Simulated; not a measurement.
The spacing of layers in a series of structures.

Cell A: a slab of MgB2 (P6/mmm) cut along (0001), 13 atoms, hexagonal cell of 3.08 Å (8.2 Å²), symmetry P6/mmm, 13.9 Å thick under 16 Å of vacuum, in-plane vectors held at the crystal's; planes from bottom to top: Mg | B2 | Mg | B2 | Mg | B2 | Mg | B2 | Mg; all atoms within 0.5 Å of the crystal's sites, so no reconstruction; spin state with PBE: run without spin, k-point mesh 11×11×1.
```xyz
13
Lattice="3.0775 0.0000 0.0000 -1.5387 2.6652 0.0000 0.0000 0.0000 29.9718" Properties=species:S:1:pos:R:3 pbc="T T T"
Mg     0.0000     0.0000     8.0152
B      0.0000     1.7768     9.6974
B      1.5387     0.8884     9.6974
Mg     0.0000     0.0000    11.4728
B      0.0000     1.7768    13.2152
B      1.5387     0.8884    13.2152
Mg     0.0000     0.0000    14.9859
B      0.0000     1.7768    16.7566
B      1.5387     0.8884    16.7566
Mg     0.0000     0.0000    18.4990
B      0.0000     1.7768    20.2744
B      1.5387     0.8884    20.2744
Mg     0.0000     0.0000    21.9566
```

Cell B: a slab of MgB2 (P6/mmm) cut along (0001), 14 atoms, hexagonal cell of 3.08 Å (8.2 Å²), symmetry P6/mmm, 14.1 Å thick under 16 Å of vacuum, in-plane vectors held at the crystal's; planes from bottom to top: B2 | Mg | B2 | Mg | B2 | Mg | B2 | Mg | B2; all atoms within 0.5 Å of the crystal's sites, so no reconstruction; spin state with PBE: run without spin, k-point mesh 11×11×1.
```yaml
crystal:
  lattice:
    - [3.07746, 0.00000, 0.00000]
    - [-1.53873, 2.66516, 0.00000]
    - [0.00000, 0.00000, 29.97180]
  atoms:
    - { symbol: B, position: [0.33333, 0.66667, 0.26530] }
    - { symbol: B, position: [0.66667, 0.33333, 0.26530] }
    - { symbol: Mg, position: [0.00000, 0.00000, 0.32284] }
    - { symbol: B, position: [0.33333, 0.66667, 0.38264] }
    - { symbol: B, position: [0.66667, 0.33333, 0.38264] }
    - { symbol: Mg, position: [0.00000, 0.00000, 0.44164] }
    - { symbol: B, position: [0.33333, 0.66667, 0.50000] }
    - { symbol: B, position: [0.66667, 0.33333, 0.50000] }
    - { symbol: Mg, position: [0.00000, 0.00000, 0.55836] }
    - { symbol: B, position: [0.33333, 0.66667, 0.61736] }
    - { symbol: B, position: [0.66667, 0.33333, 0.61736] }
    - { symbol: Mg, position: [0.00000, 0.00000, 0.67716] }
    - { symbol: B, position: [0.33333, 0.66667, 0.73470] }
    - { symbol: B, position: [0.66667, 0.33333, 0.73470] }
```

Computed with an electronic-structure code (plane waves, PAW), the program's default PAW set. Each column's cells are at rest at that level; cells on a host keep its relaxed lattice. No structure search was made; lower ones may exist. The meshes named are those of the closing points. For stacks the gap between the facing planes of neighbouring layers, for slabs the distance of the two top planes (atoms within 0.45 Å in height make one plane), for layered crystals the repeat.

Values (Å):

| cell | PBE |
|---|---|
| A | 1.68 (like pair inside: 1.77) |
| B | 1.72 (like pair inside: 1.75) |

With PBE the value of B exceeds that of A by 0.04 Å.

The program is an electronic-structure code.
